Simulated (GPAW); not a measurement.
**Several settings converged on Cd (P-3m1, 2 atoms in the cell)**

```
Cd
1.0
    1.48553    -2.57301     0.00000
    1.48553     2.57301     0.00000
    0.00000     0.00000     5.60314
Cd
2
Cartesian
  1.48553   0.85767   1.45079
  1.48553  -0.85767   4.20235
```

Base method: PBE, GPAW PAW datasets PBE (gpaw-data 1.0.1) (plane waves; GPAW).

Base settings: mode = pw; ecut = 600 eV; xc = PBE; kpts = 6 6 3; mesh shift (steps) = 0 0 0; occupations.name = methfessel-paxton; occupations.width = 0.1 eV; occupations.order = 0; nbands = -10; convergence.density = 1e-05 e/electron.

The count of work is k-points × plane waves × bands × iterations; it is no time. 

**The k-point mesh at a smearing width of 0.05 eV**

In this ladder: occupations.width = 0.05 eV.

The second cell is the first with its lattice scaled by 0.98.

Only quantities that move along the ladder and can be compared are tabulated.

| kpts | free energy less the last step's (meV/atom) | energy of the compressed cell less the first (meV/atom) | pressure (GPa) | largest difference of a force vector from the last step's (eV/Å) | count of work / last |
|---|---|---|---|---|---|
| 5 5 2 | 92.21 | 44.67 | 3.37 | 0.073 | 0.014 |
| 5 5 3 | 14.67 | 43.86 | 3.40 | 0.039 | 0.018 |
| 7 7 3 | -27.05 | 39.11 | 2.79 | 0.015 | 0.028 |
| 8 8 4 | 12.80 | 41.27 | 3.07 | 0.003 | 0.049 |
| 10 10 5 | -6.66 | 39.61 | 2.86 | 0.012 | 0.095 |
| 14 14 7 | 5.16 | 40.52 | 2.99 | 0.000 | 0.20 |
| 17 17 8 | 2.88 | 39.98 | 2.92 | 0.004 | 0.31 |
| 25 25 12 | 0.00 | 39.60 | 2.87 | 0.000 | 1.0 |

Coarsest kpts that holds the forces within 0.01 eV/Å of the last step, with all finer ones: 14 14 7, at 0.20 of the last step's count of work; the step before is off by 0.012 eV/Å.

Coarsest kpts that holds the free energy within 2 meV/atom: not settled: the last two steps still differ by 2.9 meV/atom, over half the tolerance, so the ladder does not show it.

Coarsest kpts that holds the energy of the compressed cell less the first within 2 meV/atom of the last step, with all finer ones: 7 7 3, at 0.028 of the last step's count of work; the step before is off by 4.3 meV/atom.

**The width of Methfessel-Paxton smearing**

In this ladder: kpts = 10 10 5; occupations.order = 1.

Narrow widths need finer meshes than wide ones, so the last steps can hold mesh noise.

Only quantities that move along the ladder and can be compared are tabulated; pressure and forces are left out, as mesh noise rules them at narrow widths.

```tsv
occupations.width	free energy less the last step's (meV/atom)
1 eV	11.10
0.5 eV	3.36
0.3 eV	0.85
0.2 eV	0.26
0.1 eV	0.00
```

Widest occupations.width that holds the free energy within 1 meV/atom of the last step, with all finer ones: 0.3 eV; the step before is off by 3.4 meV/atom.

**The setting conv density**

Moved along: convergence.energy, convergence.eigenstates.

The mesh stays at the base's, so the ladder's end is converged at best in this setting alone.

Only quantities that move along the ladder and can be compared are tabulated.

```csv
convergence.density,pressure (GPa),largest difference of a force vector from the last step's (eV/Å)
0.01 e/electron,1.70,0.074
0.001 e/electron,1.65,0.048
0.0001 e/electron,3.02,0.002
1e-05 e/electron,3.02,0.000
1e-06 e/electron,3.02,0.000
1e-07 e/electron,3.02,0.000
```

Coarsest convergence.density that holds the pressure within 0.2 GPa of the last step, with all finer ones: 0.0001 e/electron; the step before is off by 1.4 GPa.

Coarsest convergence.density that holds the forces within 0.005 eV/Å of the last step, with all finer ones: 0.0001 e/electron; the step before is off by 0.048 eV/Å.

Two neighbours can agree and both be off: 0.01 e/electron and 0.001 e/electron differ by 0.05 GPa in the pressure, yet lie about 1.4 GPa from the last step.

On the base run: the starting cell has typed, rounded lattice constants, without a prior relaxation at this level. Its lattice was rescaled by up to half a per cent. One atom was moved a little off its site on purpose. In the base run, with a pressure of about 3 GPa the cell is away from its equilibrium volume at this level. Without a gap this mesh is coarse (it stands for a supercell whose shortest vector is 17 Å).

Left out of this page: 2 runs of the series outside the window shown, repeating another row's setting, or not comparable.
